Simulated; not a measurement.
# Response to strain in TlBiS2

The parent structure is TlBiS₂ (space group R-3m, No. 166; a = 4.0853 Å, c = 21.6959 Å (hexagonal axes)).

Strains are applied to the cell and any free atomic positions relax.

Method: PBEsol, PAW, 420 eV (scalar-relativistic without spin-orbit coupling).

Notes on the quantities. pressure: mean of the normal stresses, compression positive.

```json
[
 {"isotropic strain (%)": "0", "pressure (GPa)": "0.0"},
 {"isotropic strain (%)": "0.6", "pressure (GPa)": "?"},
 {"isotropic strain (%)": "1.2", "pressure (GPa)": "-1.6"},
 {"isotropic strain (%)": "1.8", "pressure (GPa)": "-2.3"},
 {"isotropic strain (%)": "2.4", "pressure (GPa)": "-2.9"},
 {"isotropic strain (%)": "3", "pressure (GPa)": "-3.5"}
]
```

Question: Fit P = P₀ − Bδ + Cδ² with δ = (1 + ε)³ − 1 to the rows shown and predict the withheld row.

Answer: Least squares on the printed values gives P₀ = 0.0 GPa, B = 47.5 GPa (at held cell shape), C = 107 GPa (largest residual 0.0 GPa); this predicts -0.8 GPa, and the run gives -0.8 GPa, in agreement.

Whether these cells are dynamically stable was not tested.
